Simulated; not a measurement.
A user runs the unnamed code on TiB2 (P1, 3 atoms in the cell) and asks whether the run is sound. The aim is a self-consistent single point with DFT, PBE, plane waves, PAW files.

Cell that was meant: a = 3.0259 Å, b = 3.0259 Å, c = 3.2288 Å, α = 90.00°, β = 90.00°, γ = 120.00°.

Part of the input:

Unnamed-code input:
```yaml
  xc: pbe
  pseudopotentials: { paw: { folder: ./paw }, kind: paw }
scf:
  occupations: { method: fixed }
output:
  forces: true
  eigenvalues: true
```

Output (repeated stretches shortened):

```
WARN basis.ecutwfc = 420 eV, the default
Pseudopotentials: kind: paw
Pseudopotential: Ti, paw, valence charge 12
   [... lines left out ...]
Symmetry: 1 space group operations
Space group: P1 (ITA 1), of the structure as read, at distance tolerance 2.9e-5 Å
k-points: 724 of 1440 (time reversal used)
Initial density: superposition of atomic densities (chi_scale 0.1, normalization cell, long waves kept (reshape's long-wave potential 0.00 eV rms))
Initial wavefunctions: pseudopotential atomic-orbital guess
Eigensolver: davidson
Functional: x = pbe(κ = 0.804, μ = 0.2195149727645171), c = pbe(β = 0.06672455060314922)
SCF iter   1: F=—  HF=-2815.903993 eV  |F-HF|=—  |Δ(HF+E_count)|=         —  Δρ=1.08e-1  dr2=4.77e0  ethr=3.10e-3  ⟨swp⟩=3.3  Hψ=41836  notcnv=0  defer=1247
all-band conjugate gradients solve this SCF's bands
   [... lines left out ...]
WARN: the bands overlap at the fill by count (9 filled at each k-point of a channel) …
SCF 1 converged in 8 iterations: F = -2814.669550 eV  dr2 = 6.68e-8
Free energy (F): -2814.669550 eV
Internal energy: -2814.669550 eV  (E = F + TS)
E sigma→0 (E₀):  -2814.669550 eV
Fermi energy:    15.393634 eV
--- Forces (eV/Å), atoms counted from 1 ---
  atom   1  Ti    -0.57539134     0.16974097     0.01488046
  atom   2  B      0.08425221     0.36481364     0.01512342
  atom   3  B      0.49112617    -0.53455740    -0.02997951
--- Stress (GPa, compression-positive) ---
        2.492196      -0.348363      -0.010925
       -0.348363       1.469462      -0.001213
       -0.010924      -0.001213      -0.701775
  P = ⅓ Tr σ = 1.0866 GPa (10.866 kbar)
  The stress holds the Pulay correction. Without it, at fixed plane waves, as pw.x and ABINIT print it: P = 0.9239 GPa
```

Task: Is anything amiss in this input, and did it matter?

Result: It mattered for some results: the energy, pressure and largest force are close to the sound ones and would serve for rough work, but the single stress components and the Fermi level are off. The doubtful point is fixed (insulator-type) occupations in a metal. A metal has bands that cross the Fermi level, so filling the same number of bands at every k-point puts electrons into the wrong states. The run converged in 8 iterations without an error; against the sound input the free energy rises by 1.9 meV/atom, the pressure stays near 1.09 GPa while the zz stress (positive for compression) goes from 0.17 to -0.70 GPa and the largest force hardly changes (0.721 to 0.727 eV/Å). The full log also holds (shortened here): “WARN: iter 1: σ=0 fill of 9 bands saw a band overlap (occupied 16.2439 eV > unoccupied 15.2773 eV) — on an unconverged iterate often a transient of an unconverged empty band; one that stands at the close is told there (band_overlap_at_count)”. Here the overlap stands at the close, so it is no transient.

An input that runs soundly differs in these lines (not the only fix; some lines may just follow from the change or write a value another way):
```diff
-  occupations: { method: fixed }
+  occupations: { method: gaussian, width: 0.05 }
```

With that input, the run converged in 7 iterations: free energy E − TS (on the zero of these files) -2814.6754 eV; Fermi level (on the code's own zero) 15.16 eV; pressure 1.06 GPa; largest force (vector length) 0.721 eV/Å (DFT, PBE, plane waves, PAW files).

On the sound input: the starting cell comes from a database of computed structures (which also holds hypothetical and non-ambient phases and stackings), without a prior relaxation at this level. Its atoms were displaced at random from the sites of space group no. 191. Spin polarisation is off. The unnamed code's pressure includes its estimate of the finite-basis (Pulay) stress.
